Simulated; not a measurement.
Consider BeS in the zinc blende structure (space group F-43m, No. 216; a = 4.838 Å).

Now apply this change: a fraction x = 0.667 of the S sites is given to P, ordered in a cell of 6 atoms (starting symmetry P3m1) and fully relaxed.

The other end (x = 1) is BeP in the zinc blende structure (space group F-43m, No. 216; a hypothetical phase, not in the database extracts checked): 14.84 Å³/atom, gap zero; this end may not be an ambient phase.

Levels (PAW): PBEsol (420 eV, no spin-orbit coupling); r2SCAN (500 eV, no SOC).

The geometry is relaxed with PBEsol.

| Item | Value |
|---|---|
| PBEsol pressure | 0.0 GPa |

**Question.** What does r2SCAN give at this geometry for the pressure?

**Answer.** The pressure goes from zero to 2.1 GPa.

Single points use the geometry relaxed with PBEsol. Their cutoffs differ, which shifts pressures a little. Each cell is one ordered arrangement of few atoms, which overstates ordering effects compared with a random alloy. No phonon test of stability was made. All final runs are without spin polarisation. An odd electron count without spin: BeP.
